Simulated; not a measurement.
**A computed series for MoTe2: thickness series**

The parent structure is MoTe2 in the 2H-MoS2 type structure (space group P6_3/mmc, No. 194; a = 3.497 Å, c = 13.697 Å; layered, stacked along the Cartesian z axis).

Free-standing slabs (3 atom(s) a layer) normal to the stacking axis with 15 Å of vacuum; in-plane cell relaxed.

Method: plane-wave PAW DFT at the PBE-D3(BJ) level (unnamed code 420 eV), without spin-orbit coupling, earlier PAW set.

Base values:

| Property | Value |
|---|---|
| Band gap | 0.60 eV |

### Question
The aim is a band gap between 1.13 eV and 1.21 eV. Which of these changes reaches it?
(A) 1 layer
(B) 3 layers
(C) 2 layers

### Answer
A, 1 layer. It gives 1.19 eV; 3 layers gives 0.72 eV; 2 layers gives 0.83 eV. Changes not listed may reach it too

With Te present, leaving out spin-orbit coupling can change the band edges. Whether these cells are dynamically stable was not tested. The D3 term's C6 switches between coordination references near this geometry, which can add small steps to energies.
